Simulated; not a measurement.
Base system: GeTe (space group R3m, No. 160; layered).

```
GeTe
1.0
    2.09351     1.20869     3.68680
   -2.09351     1.20869     3.68680
    0.00000    -2.41737     3.68680
Ge Te
1 1
Direct
  0.23184   0.23184   0.23184
  0.76816   0.76816   0.76816
```

Cartesian axes are those of the cell as printed.

Computed with DFT with r2SCAN, PAW potentials and a 500 eV plane-wave cutoff, no SOC.

Before the change:

The pressure is 0.00 GPa and the shortest interatomic distance comes out as 2.815 Å.

One thing is altered: the cell is stretched by 1.44 % along y with no lateral relaxation; the atoms relax in the strained cell.

Task: What happens to the pressure?

Result: The pressure (mean of the normal stresses, compression positive) goes from zero to -0.59 GPa.

Task: What happens to the shortest interatomic distance?

Result: The shortest interatomic distance goes up by 0.0037 Å to 2.818 Å.

Task: Estimate the effect on the energy relative to the base.

Result: The energy goes up by 1.6 meV/atom.

Stability against distortions was not tested. No dispersion term is included, though the crystal is made of layers, chains or molecules, so its spacings can come out too wide.
